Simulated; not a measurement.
Several settings converged on La (Fm-3m, 1 atom in the cell)

```yaml
crystal:
  lattice:
    - [0.00000, 2.66932, 2.66932]
    - [2.66932, 0.00000, 2.66932]
    - [2.66932, 2.66932, 0.00000]
  atoms:
    - { symbol: La, position: [0.00000, 0.00000, 0.00000] }
```

Base method: LDA (PW92), default PAW files made with PBE (plane waves).

Base settings: basis.ecutwfc = 420 eV; kpoints.mp_grid.grid = 11 11 11; hamiltonian.xc = lda; hamiltonian.pseudopotentials = {kind: paw} (the program's default PAW files); scf.occupations.method = fermi_dirac; scf.occupations.width = 0.1 eV.

The count of work is k-points × plane waves × bands × iterations; it is no time. 

**The cutoff for other potential files**

Level: DFT, LDA (PW92), plane waves, harder PAW files (source: dft) made with PBE.

In this ladder: hamiltonian.pseudopotentials = {kind: paw, source: dft}.

The second cell is the first with its lattice scaled by 0.98.

The mesh stays at the base's, so the ladder's end is converged at best in this setting alone.

The first pressure column holds the program's estimate of the finite-basis (Pulay) stress, which hides part of the cutoff error; the other is without it.

Only quantities that move along the ladder and can be compared are tabulated.

| basis.ecutwfc | free energy less the last step's (meV/atom) | energy of the compressed cell less the first (meV/atom) | pressure (GPa) | pressure without the Pulay estimate (GPa) | count of work / last |
|---|---|---|---|---|---|
| 270 eV | 223.52 | -40.98 | -3.55 | -8.59 | 0.088 |
| 330 eV | 39.88 | -44.92 | -3.82 | -4.91 | 0.15 |
| 420 eV | 3.28 | -46.35 | -3.92 | -4.02 | 0.20 |
| 510 eV | 0.35 | -46.36 | -3.91 | -3.92 | 0.26 |
| 600 eV | 0.08 | -46.36 | -3.91 | -3.91 | 0.34 |
| 720 eV | 0.04 | -46.36 | -3.91 | -3.91 | 0.46 |
| 900 eV | 0.01 | -46.36 | -3.91 | -3.91 | 0.62 |
| 1200 eV | 0.00 | -46.36 | -3.91 | -3.91 | 1.0 |

Coarsest basis.ecutwfc that holds the pressure without the Pulay estimate within 0.5 GPa of the last step, with all finer ones: 420 eV, at 0.20 of the last step's count of work; the step before is off by 1.00 GPa.

Coarsest basis.ecutwfc that holds the pressure within 0.05 GPa of the last step, with all finer ones: 420 eV, at 0.20 of the last step's count of work; the step before is off by 0.09 GPa.

Coarsest basis.ecutwfc that holds the free energy within 1 meV/atom of the last step, with all finer ones: 510 eV, at 0.26 of the last step's count of work; the step before is off by 3.3 meV/atom.

The energy difference between the two cells stays within 1 meV/atom of the last step's from 420 eV on, the total only from 510 eV on: much of the error is common to both cells and cancels.

At the lowest cutoff the pressure without the Pulay estimate lies 4.7 GPa under the last step's, the usual sign of Pulay stress in an incomplete plane-wave basis.

**The relaxed cell against the cutoff**

In this ladder: relax = cell and atoms.

The mesh stays at the base's, so the ladder's end is converged at best in this setting alone.

Only quantities that move along the ladder and can be compared are tabulated.

| basis.ecutwfc | relaxed volume (Å³/atom) | relaxation steps |
|---|---|---|
| 210 eV | 33.102 | 14 |
| 250 eV | 32.797 | 9 |
| 295 eV | 32.431 | 8 |
| 355 eV | 32.315 | 7 |
| 420 eV | 32.325 | 5 |
| 505 eV | 32.323 | 5 |
| 630 eV | 32.322 | 5 |
| 840 eV | 32.321 | 5 |

Coarsest basis.ecutwfc that holds the relaxed volume within 0.162 Å³/atom of the last step, with all finer ones: 295 eV; the step before is off by 0.48 Å³/atom.

At the lowest cutoff the cell relaxes to a volume 2.4 % larger than at the highest. The program relaxes on a stress corrected for the finite basis.

On the base run: the starting cell comes from a database of computed structures (which also holds hypothetical and non-ambient phases and stackings), without a prior relaxation at this level. Its lattice was rescaled by up to half a per cent.

Keys are those of the program.
